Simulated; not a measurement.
# GaN: response to strain

Start from GaN in the wurtzite structure (space group P6_3mc, No. 186; a = 3.218 Å, c = 5.243 Å). Axes: x lies along a and z along c of the hexagonal cell.

Strains are applied to the cell and any free atomic positions relax.

All numbers come from plane-wave PAW DFT at the PBE level (unnamed code 420 eV), spin-orbit coupling left out.

Candidates:
(a) uniaxial strain ε_zz = +1.80 %
(b) uniaxial strain ε_zz = +2.40 %
(c) uniaxial strain ε_zz = +0.60 %
(d) uniaxial strain ε_zz = +3.00 %

Notes on the quantities. energy relative to the base: free energy F.

### Question
Order them by energy relative to the base, lowest first.

### Answer
(c) uniaxial strain ε_zz = +0.60 % (+0.5 meV/atom), (a) uniaxial strain ε_zz = +1.80 % (+4.2 meV/atom), (b) uniaxial strain ε_zz = +2.40 % (+7.3 meV/atom), (d) uniaxial strain ε_zz = +3.00 % (+11 meV/atom)

Whether these cells are dynamically stable was not tested.
